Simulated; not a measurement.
Cell of (CdTe)3/(HgTe)1 zinc blende (001) superlattice on CdTe, relaxed at this level with a, b, angles of the cell held:

```yaml
crystal:
  lattice:
    - [4.67978, 0.00000, 0.00000]
    - [0.00000, 4.67978, 0.00000]
    - [0.00000, 0.00000, 13.26656]
  atoms:
    - { symbol: Cd, position: [0.00000, 0.00000, 0.00000] }
    - { symbol: Te, position: [0.50000, 0.00000, 0.12468] }
    - { symbol: Cd, position: [0.50000, 0.50000, 0.24936] }
    - { symbol: Te, position: [0.00000, 0.50000, 0.37404] }
    - { symbol: Cd, position: [0.00000, 0.00000, 0.49872] }
    - { symbol: Te, position: [0.50000, 0.00000, 0.62340] }
    - { symbol: Hg, position: [0.50000, 0.50000, 0.74936] }
    - { symbol: Te, position: [0.00000, 0.50000, 0.87532] }
```

These are PBE (plane waves to 420 eV, PAW) values and carry that method's errors. No spin–orbit coupling. Its k-point mesh 7×7×3, Fermi–Dirac width 0.01 eV.

Problem. Give the plane-averaged electrostatic potential energy of an electron along the normal (the smooth PAW potential), about its mean over the cell.

Solution. 
```csv
z (Å),V (eV)
0.000,-0.98
0.147,-0.90
0.295,-0.70
0.442,-0.47
0.590,-0.34
0.737,-0.41
0.884,-0.45
1.032,-0.20
1.179,0.38
1.327,1.23
1.474,2.08
1.621,2.53
1.769,2.34
1.916,1.63
2.064,0.73
2.211,0.01
2.359,-0.38
2.506,-0.46
2.653,-0.36
2.801,-0.39
2.948,-0.60
3.096,-0.82
3.243,-0.96
3.390,-0.96
3.538,-0.80
3.685,-0.57
3.833,-0.37
3.980,-0.37
4.127,-0.46
4.275,-0.35
4.422,0.08
4.570,0.83
4.717,1.73
4.864,2.40
5.012,2.50
5.159,1.99
5.307,1.13
5.454,0.30
5.601,-0.25
5.749,-0.46
5.896,-0.40
6.044,-0.34
6.191,-0.49
6.338,-0.73
6.486,-0.92
6.633,-0.98
6.781,-0.89
6.928,-0.68
7.076,-0.45
7.223,-0.35
7.370,-0.43
7.518,-0.44
7.665,-0.15
7.813,0.48
7.960,1.36
8.107,2.19
8.255,2.59
8.402,2.36
8.550,1.62
8.697,0.75
8.844,0.07
8.992,-0.31
9.139,-0.60
9.287,-0.97
9.434,-1.52
9.581,-2.09
9.729,-2.48
9.876,-2.66
10.024,-2.65
10.171,-2.44
10.318,-2.03
10.466,-1.45
10.613,-0.92
10.761,-0.56
10.908,-0.28
11.055,0.13
11.203,0.84
11.350,1.72
11.498,2.42
11.645,2.58
11.793,2.11
11.940,1.25
12.087,0.39
12.235,-0.20
12.382,-0.46
12.530,-0.42
12.677,-0.35
12.824,-0.48
12.972,-0.71
13.119,-0.90
```
